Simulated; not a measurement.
# Ta: strain along the normal

Ta (bcc, Im-3m, 17.228 Å³/atom and stress up to 0.01 GPa in the relaxed cell) under an equal strain ε in the (001) plane with the normal axis free, as in a coherent film. LDA in a plane-wave DFT program (PAW, default set), 420 eV, 28×28×28 Γ-centred mesh, Fermi-Dirac smearing 0.10 eV.

Here s stands for strain and y for normal strain.

```csv
strain (%),normal strain (%)
-1.50,1.78
-1.00,1.18
-0.50,0.58
0.00,0.00
0.50,-0.58
1.00,-1.16
1.50,-1.74
3.00,?
```

Q: Fit y against s with a straight line, and predict the withheld value at s = 3.00.

A: Means: s 0, y 0.009. About the means, the sum of products is -8.2000 and the sum of squares of s is 7.0000; the slope is their ratio. Least squares gives y = 0.009 - 1.1714·s. Residuals (row less fit): 0.014, 0.000, -0.015, -0.009, -0.003, 0.002, 0.008; standard error 0.011 (degrees of freedom: 5). The slope, about -1.2, is the elastic response of the normal axis, −2C12/C11 for this plane. At the withheld row, y = 0.009 - 1.1714 × 3.0 = -3.505%. The calculation gives -3.60%, 0.095% below the prediction (1.8 % of the range of y in the table, the withheld value included). The row lies outside the fitted rows, so this is an extrapolation. From the scatter of the fitted rows alone, a prediction at this place has a standard error of 0.017%, so the miss is 5.6 times that.

A polynomial of degree 2 through the 12 other runs of the series gives -3.48 there, so a quadratic term doesn't account for the miss. Over the whole series the response steepens smoothly towards large strains of both signs, which points to a cubic term (anharmonic elasticity) rather than noise of the mesh. In a metal these values are sensitive to mesh and smearing; energies are taken to zero smearing, stresses follow the free energy. Rows are the converged runs of the series near zero and its far end; series whose fitted rows scatter by over a few per cent of the range, as at a crossing or softening among them, aren't shown in this form, nor equations of state whose B0' disagrees with the runs' pressures. Most that stay on the fit to the last digits aren't either.
